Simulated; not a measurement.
Bond-angle distributions (per cent of the angles at each element, bins of 10°) of a relaxed model of amorphous zirconia (Zr$_{40}$O$_{80}$) at 5.53 g/cm³. Computed with PBE, scalar-relativistic without spin-orbit coupling (plane waves to 420 eV, PAW).

Preparation: random packing, a CHGNet melt and quench, and a DFT relaxation. O atoms were pushed apart under 1.9 Å during the dynamics, to hinder bonds among them. The hot cell started wider than the set density and was brought back towards it in steps. It is the lowest in DFT energy of 4 quenches. It is a model cell: composition and starting density were chosen by hand, and all elements were melted together. No dispersion term was used. Its density started from a set value of 5.47 and ended at 5.53 g/cm³. The quench (nominally 120 K/ps over its main leg) was far faster than any real one, so the model tends to hold more defects than a real film. A cell of this size samples the disorder only roughly. Volume and shape were free in the relaxation.

Neighbours within Zr-Zr 3.41 Å, Zr-O 2.86 Å, O-O 1.58 Å count as bonded. Two cations that share two anions don't count as bonded, nor two that share one unless they lie closer than Zr-Zr 3.32 Å.

```
angle (°)  at Zr  at O
---------  -----  ----
50-60          0     0
60-70          9     0
70-80         26     1
80-90         14     6
90-100         9    22
100-110        7    31
110-120        4    11
120-130        6    11
130-140       10     9
140-150        8     6
150-160        4     2
160-170        1     1
170-180        1     0
```

They go with these counts of neighbours within the cut-offs, cation contacts included: Zr mean 6.8, most often 7; O mean 3.4, most often 3.
